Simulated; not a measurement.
Partial pair distribution functions of a relaxed model of amorphous Ge20S40, broadened by 0.06 Å; density 2.86 g/cm³. These are PBE-D3(BJ), scalar-relativistic without spin-orbit coupling (plane waves to 420 eV, PAW) values and carry that method's errors.

The cell was made by melting and quenching with the CHGNet potential and then relaxed with DFT. The hot cell started wider than the set density and was brought back towards it in steps. It is the lowest in DFT energy of 4 quenches. It is a model cell: composition and starting density were chosen by hand, and all elements were melted together. The geometry includes D3(BJ) dispersion. Its density started from a set value of 2.83 and ended at 2.86 g/cm³. The quench (nominally 43 K/ps over its main leg) was far faster than any real one, so the model tends to hold more defects than a real film. A cell of this size samples the disorder only roughly. Volume and shape were free in the relaxation.

```tsv
r (Å)	g Ge-S	g S-S	g Ge-Ge
1.85	0.00	0.00	0.00
1.95	0.00	0.24	0.00
2.05	0.28	1.14	0.00
2.15	4.22	0.45	0.00
2.25	10.08	0.01	0.00
2.35	4.56	0.00	0.00
2.45	2.16	0.00	0.00
2.55	0.53	0.00	0.00
2.65	0.26	0.00	0.00
2.75	0.46	0.00	0.02
2.85	0.29	0.01	0.51
2.95	0.13	0.10	2.12
3.05	0.24	0.11	1.30
3.15	0.36	0.46	1.01
3.25	0.58	1.02	0.91
3.35	0.40	1.67	2.32
3.45	0.51	1.63	2.95
3.55	0.64	3.05	1.82
3.65	0.62	4.13	1.00
3.75	0.51	3.93	1.04
3.85	0.55	2.45	0.42
3.95	0.60	1.14	0.87
4.05	0.92	0.75	1.19
4.15	0.93	0.57	0.56
4.25	0.86	0.69	0.63
4.35	1.28	0.50	0.65
4.45	1.18	0.40	0.08
4.55	1.10	0.36	0.47
4.65	1.13	0.57	0.87
4.75	0.89	0.45	0.26
4.85	0.60	0.29	0.38
4.95	1.01	0.49	0.30
5.05	1.33	0.81	0.60
5.15	1.24	0.74	1.25
5.25	1.27	0.90	0.88
5.35	1.84	1.02	0.59
5.45	1.63	1.05	0.96
5.55	1.17	1.00	0.63
5.65	1.02	1.00	0.91
5.75	0.86	1.15	1.05
```

Within 2.62 Å each Ge has 3.60 S neighbours on average.
